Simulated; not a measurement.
A structure of (Ge,Sn) alloy cell Sn3Ge5 (diamond start) off equilibrium:

```xyz
32
Lattice="-6.1160 6.1205 6.1161 6.0933 -6.1034 6.0762 6.1004 6.0878 -6.0990" Properties=species:S:1:pos:R:3 pbc="T T T"
Ge     5.9449     3.0503    -3.0103
Ge     6.1303     0.2265    -0.1226
Sn     6.2637    -3.0465     3.0361
Ge     3.1098     6.0485    -3.0713
Ge     0.0558     0.0358     0.3114
Ge     3.1249     2.9648    -0.1015
Ge     2.9355     0.0923     2.9958
Sn     6.0818     2.9701     2.8339
Ge     2.8754    -3.1286     6.1664
Sn     0.0552     6.0821    -0.1712
Sn     0.0494     2.9146     3.1102
Sn     2.9629     6.0159     2.9649
Ge    -0.0631    -0.0297     6.1541
Sn     3.0832     3.1486     6.1863
Ge    -3.0371     6.3406     3.1403
Sn    -3.0542     2.9050     6.0973
Sn     1.4596    -1.5168     4.5508
Ge     7.7214     1.3016     1.5335
Ge     1.8326     4.5517    -1.5265
Ge    -1.5230     1.2890     4.5674
Ge     1.6830     1.6267     1.4175
Ge     4.4948     4.5172     1.3133
Ge     4.4431     1.5461     4.4671
Sn    -4.6729     4.7203     4.5878
Sn    -1.6453     4.6123     1.5844
Ge     1.2882     7.7125     1.6526
Ge     1.3720     4.6546     4.7170
Sn     4.5906    -4.6325     4.7037
Ge     1.5083     1.3862     7.5252
Ge     4.6392     4.6396    -4.4191
Ge     4.5943     1.5945    -1.5280
Sn     4.6274    -1.3351     1.4534
```

Level of theory: PBE (plane waves to 420 eV, PAW). Spin–orbit coupling is left out. Its k-point mesh 3×3×3, Fermi–Dirac width 0.01 eV.

**Question.** What forces act on the atoms (eV/Å, in the order given), and what is the pressure?

**Answer.** 
```
atom      Fx      Fy      Fz
----  ------  ------  ------
Ge1    0.243   0.080  -0.199
Ge2    0.239  -0.646   0.279
Sn3    0.135   0.028  -0.027
Ge4    0.282  -0.312   0.409
Ge5    0.009  -0.027  -0.526
Ge6    0.158   0.602   0.086
Ge7    0.574   0.311  -0.046
Sn8   -0.376   0.006   0.328
Ge9    0.466  -0.098   0.164
Sn10  -0.131   0.279   0.271
Sn11  -0.059   0.409   0.199
Sn12  -0.346  -0.059   0.241
Ge13  -0.225  -0.164  -0.261
Sn14  -0.290  -0.198  -0.395
Ge15  -0.346  -0.556  -0.308
Sn16  -0.211   0.207   0.077
Sn17  -0.066  -0.154   0.141
Ge18  -0.300   0.749  -0.588
Ge19  -0.552  -0.113  -0.271
Ge20   0.083   0.316   0.145
Ge21  -0.392  -0.533   0.521
Ge22   0.153  -0.069   0.188
Ge23   0.141  -0.079  -0.249
Sn24   0.258   0.043   0.156
Sn25  -0.151  -0.179  -0.060
Ge26   0.310  -0.234  -0.436
Ge27   0.254  -0.117  -0.375
Sn28  -0.049   0.184   0.224
Ge29   0.192   0.503   0.578
Ge30   0.165  -0.069  -0.109
Ge31  -0.043   0.025  -0.285
Sn32  -0.123  -0.138   0.127
```

Pressure: 0.04 GPa.
